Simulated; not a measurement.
# A computed series for GaSe: stacking variants

Consider GaSe in the beta-GaS type structure (space group P6_3/mmc, No. 194; layered, stacked along the Cartesian z axis).

```yaml
crystal:
  lattice:
    - [3.76901, 0.00000, 0.00000]
    - [-1.88451, 3.26406, 0.00000]
    - [0.00000, 0.00000, 15.95971]
  atoms:
    - { symbol: Ga, position: [0.33333, 0.66667, 0.17345] }
    - { symbol: Ga, position: [0.66667, 0.33333, 0.67345] }
    - { symbol: Ga, position: [0.66667, 0.33333, 0.82655] }
    - { symbol: Ga, position: [0.33333, 0.66667, 0.32655] }
    - { symbol: Se, position: [0.33333, 0.66667, 0.59959] }
    - { symbol: Se, position: [0.66667, 0.33333, 0.09959] }
    - { symbol: Se, position: [0.66667, 0.33333, 0.40041] }
    - { symbol: Se, position: [0.33333, 0.66667, 0.90041] }
```

Each stacking is fully relaxed; a/√3 is a third of the long diagonal of a hexagonal layer's cell, and shifts in brackets are in units of the in-plane vectors.

Levels (PAW): PBE-D3(BJ) (420 eV, without spin-orbit coupling); PBEsol-D3(BJ) (420 eV, spin-orbit coupling left out).

The base cell above is that of PBE-D3(BJ); each level relaxes its own structures.

Notes on the quantities. energy relative to the base: σ→0.

```json
[
 {"case": "one layer a cell, next layer not shifted, start P-6m2", "energy relative to the base, PBE-D3(BJ)": "+19 meV/atom", "energy relative to the base, PBEsol-D3(BJ)": "+27 meV/atom"},
 {"case": "one layer a cell, next layer shifted by a/√3 one way, start R3m", "energy relative to the base, PBE-D3(BJ)": "-1 meV/atom", "energy relative to the base, PBEsol-D3(BJ)": "-1 meV/atom"},
 {"case": "two layers a cell, second shifted by a/√3 one way, start P-6m2", "energy relative to the base, PBE-D3(BJ)": "-1 meV/atom", "energy relative to the base, PBEsol-D3(BJ)": "-1 meV/atom"},
 {"case": "two layers a cell, second turned by 180° and shifted by a/√3 one way, start P6_3/mmc", "energy relative to the base, PBE-D3(BJ)": "+19 meV/atom", "energy relative to the base, PBEsol-D3(BJ)": "+27 meV/atom"},
 {"case": "two layers a cell, second turned by 180° and shifted by a/√3 the other way, start P6_3/mmc", "energy relative to the base, PBE-D3(BJ)": "-1 meV/atom", "energy relative to the base, PBEsol-D3(BJ)": "-1 meV/atom"}
]
```

The two levels differ by at most about 9 meV/atom. They put the cases in the same order.

No phonon test of stability was made.
